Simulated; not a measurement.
Base system: PbO₂ in the rutile structure (space group P4_2/mnm, No. 136; a = 5.082 Å, c = 3.444 Å). Axes: x, y, z lie along a, b, c of the conventional cell.

Computed with Kohn–Sham DFT with the PBE functional, run with PAW and 420 eV plane waves, no SOC.

The change: every lattice vector is stretched by 2.40 %, atoms relaxed at fixed cell.

**Question.** Predict the stress tensor and what it implies for the stiffness.

**Answer.** Stress of the strained cell less that of the base (GPa, compression positive):
```
   -6.0     0.0     0.0
    0.0    -6.0     0.0
    0.0     0.0    -8.8
```

Then B = −ΔP/(ΔV/V₀) with ΔV/V₀ = 0.0737 gives secant stiffness values (nonlinear terms included at this strain): B (at held cell shape, above the free-shape value) ≈ 94 GPa.

As a check, the harmonic strain energy −½ V₀ Δσ:ε is 23 meV/atom; the computed energy rise is 26 meV/atom.

Stability against distortions was not tested. All final runs are without spin polarisation.
